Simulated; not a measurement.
**TMG and H2S on Si(111):H with two SH**

Surface: Si(111) 1x1 surface, 6 top atoms, 3 bilayers, bottom bilayer H-capped and fixed, every top atom capped by H; cell 11.5 x 6.6 Å; two neighbouring H replaced by SH; about 7 Å thick over the host's atoms, 18 atoms held. These are PBE-D3(BJ) (plane waves to 420 eV, PAW) values and carry that method's errors. Sampling: 1x2x1 k points. The slab states were run without spin polarisation. Slab thickness, cell and mesh are as stated and are not converged limits. Electronic energies at 0 K: ends relaxed, saddle points by climbing-image NEB or a search from the band's top, no zero-point energy. A partial Hessian shows a single imaginary mode at the tops of steps 1 and 2; no top was found for step 3. The ends were relaxed from one prepared geometry each.

1. H2S attacks the fragment of TMG (once exchanged) and alkane forms, starting from the surface left by an earlier step (TMG exchanges a ligand with a surface S-H group and alkane forms), after CH4 has left: barrier 1.10 eV forward and 1.70 eV back, reaction energy -0.60 eV.
2. H2S attacks the fragment of TMG (twice exchanged) and alkane forms, starting from the surface left by an earlier step (the surface fragment of TMG exchanges a second ligand with a neighbouring S-H group), after CH4 has left: the path may be more than a single step: it has a shallow dip after the top, at -0.58 eV against the start (images of the band, not relaxed states; only the highest image climbs, so other tops are lower bounds), and its highest point lies 0.52 eV over the start, 0.52 eV over the lowest state before it and 1.28 eV over the lowest state after it; reaction energy between the relaxed ends -0.76 eV (the top comes from a saddle search, the energies along the path from an unfinished band). Moving CH4 into the gas changes the energy by +0.19 eV.
3. TMG exchanges a ligand with a surface S-H group and alkane forms: no image lies above the higher end (the band is unfinished, with a force of 0.14 eV/Å left, and drops from -0.04 to -0.90 eV between two neighbouring images, so a sizeable barrier may lie between them: the step is not shown to be barrierless); reaction energy -1.00 eV. The reagent first adsorbs with -0.55 eV. Moving CH4 into the gas changes the energy by +0.24 eV.

Sign convention: final minus initial. Adsorption energies are against the free molecule and the surface state that the step starts from.

Here TMG is trimethylgallium.
